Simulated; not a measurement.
The slab is Si(111) 1x1 surface, 6 top atoms, 3 bilayers, bottom bilayer H-capped and fixed, every top atom capped by H; cell 11.5 x 6.6 Å; two neighbouring H replaced by OH; about 9 Å thick over its heavy atoms, 18 atoms held. The numbers are results of PBE-D3(BJ) (plane waves to 420 eV, PAW), not measurements. Sampling: 1x2x1 k points. The slab states were run without spin polarisation. No Hubbard U. A thicker slab, a larger cell or a denser mesh can move such energies by a tenth of an eV or more. Barriers come from a climbing-image nudged elastic band between relaxed ends, or a saddle search from its top (force threshold 0.05 eV/Å), without zero-point or thermal terms. A partial Hessian shows a single imaginary mode at the top, within the atoms moved. The relaxed ends are local minima reached from one prepared geometry each.

Structure at the top of the path for: the surface fragment of TiCl4 exchanges a second ligand with a neighbouring O-H group, starting from the surface left by an earlier step (TiCl4 exchanges a ligand with a surface O-H group and HCl forms), after HCl has left.

```xyz
53
Lattice="11.5007 0.0000 0.0000 0.0000 6.6400 0.0000 0.0000 0.0000 28.5000" Properties=species:S:1:pos:R:3 pbc="T T T"
Si     0.0063     0.0379     9.5495
Si     2.0127     3.3818     9.4780
Si     1.9213     1.1381     8.7699
Si     0.0156     4.4466     8.8180
Si     1.9103     1.1335     6.4180
Si     0.0018     4.4348     6.4502
Si    -0.0059     2.2277     5.6352
Si     1.8869     5.5626     5.6140
Si     0.0000     2.2133     3.2858
Si     1.9168     5.5333     3.2858
Si     1.9168     3.3200     2.5033
Si     0.0000     0.0000     2.5033
H      1.9171     3.3217     1.0000
H      0.0001     0.0017     1.0000
H      0.0077     0.0577    11.0503
Si     3.8376    -0.0034     9.4565
Si     5.6457     3.3328     9.4554
Si     5.7538     1.1088     8.7298
Si     3.8365     4.4822     8.5439
Si     5.7554     1.1226     6.3911
Si     3.8286     4.4548     6.2562
Si     3.8306     2.2083     5.6124
Si     5.7751     5.5498     5.6109
Si     3.8336     2.2133     3.2858
Si     5.7504     5.5333     3.2858
Si     5.7504     3.3200     2.5033
Si     3.8336     0.0000     2.5033
H      5.7507     3.3217     1.0000
H      3.8337     0.0017     1.0000
H      3.8493    -0.1044    10.9537
Si     7.6631     0.0365     9.5525
Si     9.5911     3.3278     9.5682
Si     9.5851     1.1230     8.7720
Si     7.6488     4.4354     8.8536
Si     9.5830     1.1156     6.4243
Si     7.6556     4.4295     6.4717
Si     7.6731     2.2289     5.6348
Si     9.5764     5.5309     5.6539
Si     7.6672     2.2133     3.2858
Si     9.5839     5.5333     3.2858
Si     9.5839     3.3200     2.5033
Si     7.6672     0.0000     2.5033
H      9.5843     3.3217     1.0000
H      7.6672     0.0017     1.0000
H      7.6400     0.0903    11.0519
H      9.6110     3.3080    11.0694
O      5.1705     3.2968    11.0674
O      2.3619     3.5140    11.1273
H      1.6658     4.0817    12.0980
Ti     3.9319     3.6006    12.3304
Cl     3.9191     1.8088    13.5755
Cl     1.6521     4.6858    13.4230
Cl     4.9887     5.2200    13.4064
```

The forward barrier comes out as 0.76 eV, the backward barrier is 0.39 eV and the path length is 10.71 Å. The band iterations is 12 and the movable images is 7. The barrier without the D3 term at these geometries comes out as 0.85 eV. The cost of this run comes out as very roughly 26 core-minutes.
